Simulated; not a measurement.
A bare NiAl wire along [100], square section, 18 atoms a period, stretched and compressed along its axis from its relaxed period of 2.648 Å, atoms relaxed at each length.

Calculation: PBE (plane waves to 420 eV, PAW). Mesh 1×1×22. No spin polarisation, so a magnetic state wasn't tested. Periodic along z alone, with about 11 Å of vacuum beside it. An idealised model, cut from the bulk lattice. It keeps the symmetry and period of its start, so it need not be a minimum against all distortions. Buckling under compression is shut out by symmetry and the short period. Energies are free energies at a Fermi–Dirac width of 0.05 eV, from the unstrained cell.

| strain (%) | energy (meV a period) | axial force (nN) |
|---|---|---|
| -3.0 | … | … |
| -1.5 | +36 | -2.97 |
| 0.0 | 0 | -0.02 |
| +1.5 | +29 | +2.29 |
| +3.0 | +110 | +4.14 |
| +6.0 | … | … |

Task: Some entries are withheld; supply them.

Result: 
- -3.0, energy (meV a period): +153
- -3.0, axial force (nN): -6.61
- +6.0, energy (meV a period): +389
- +6.0, axial force (nN): +6.84
